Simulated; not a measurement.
**TiN: pressure series**

The reference is TiN in the rock salt structure (space group Fm-3m, No. 225).

```
TiN
1.0
    0.00000     2.10202     2.10202
    2.10202     0.00000     2.10202
    2.10202     2.10202     0.00000
Ti N
1 1
Cartesian
  0.00000   0.00000   0.00000
  2.10202   2.10202   2.10202
```

Cell and atoms are relaxed at each pressure.

The values are results of DFT with PBEsol, PAW potentials and a 420 eV plane-wave cutoff, without spin-orbit coupling, not measurements.

Notes on the quantities. enthalpy: H = E + PV relative to the base's energy.

```tsv
variant	shortest interatomic distance	enthalpy
base	2.102 Å	–
pressure −2 GPa	2.107 Å	-0.12 eV/atom
pressure −1 GPa	2.104 Å	-0.06 eV/atom
pressure 0.3 GPa	2.101 Å	+0.02 eV/atom
pressure 0.7 GPa	2.100 Å	+0.04 eV/atom
pressure 1.5 GPa	2.099 Å	+0.09 eV/atom
pressure 3 GPa	2.095 Å	+0.17 eV/atom
pressure 5 GPa	2.091 Å	+0.29 eV/atom
pressure 7.5 GPa	2.085 Å	+0.43 eV/atom
pressure 10 GPa	2.080 Å	+0.57 eV/atom
```

Load acts through the strain it causes; cell and atoms are relaxed under it. Stability against distortions was not tested. Competing high-pressure phases were not computed. The base started in Pnma and relaxed to Fm-3m at this level. The final runs are not spin-polarised. An odd electron count without spin: TiN.
